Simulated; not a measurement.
# K3Sb: energy against strain

K3Sb (P6_3/mmc, 41.814 Å³/atom and stress up to 0.01 GPa in the relaxed cell, c along z) under an equal strain ε in the (0001) plane with the normal axis free, as in a coherent film. PBEsol in a plane-wave DFT program (PAW, default set), 420 eV, 9×9×5 Γ-centred mesh, Fermi-Dirac smearing 0.05 eV; ions are relaxed, or left where forces stay under 0.02 eV/Å, within the symmetry of each cell.

Here s stands for strain and y for E less E0.

```
strain (%)  E less E0 (meV/atom)
----------  --------------------
-1.50                       2.18
-0.75                       0.54
0.00                        0.00
0.75                        0.49
1.50                        1.95
3.00                           ?
```

Fit y of the 5 rows that show it with a parabola. Least squares gives y = -0.001 - 0.0680·s + 0.9181·s². Residuals (row less fit): 0.013, -0.026, 0.001, 0.026, -0.013; standard error 0.029 (degrees of freedom: 2). The quadratic coefficient over the volume, 0.9181 meV × 10⁴ × 0.1602 / 41.814 Å³, is the biaxial elastic modulus of this plane = 35.2 ± 0.5 GPa (± standard error of the fit, which holds the terms cut off).

Task: Estimate the missing y (s = 3.00); what did the run itself give?

Result: y = -0.001 - 0.0680 × 3.00 + 0.9181 × 3.00² = 8.058 meV/atom. The calculation gives 7.51 meV/atom, 0.548 meV/atom below the prediction (7.3 % of the range of y in the table). The row lies outside the fitted rows, so this is an extrapolation. From the scatter of the fitted rows alone, a prediction at this place has a standard error of 0.119 meV/atom, so the miss is 4.6 times that.

A polynomial of degree 3 through the 8 other runs of the series gives 7.49 there, so most of the miss is curvature that the fit leaves out. The start is a measured cell from the literature; how it stands against other phases or cation orders wasn't checked. Spin-orbit coupling is left out, which can shift these values for the heavy elements here. Rows are the converged runs of the series near zero and its far end; series whose fitted rows scatter by over a few per cent of the range, as at a crossing or softening among them, aren't shown in this form, nor equations of state whose B0' disagrees with the runs' pressures. Most that stay on the fit to the last digits aren't either.
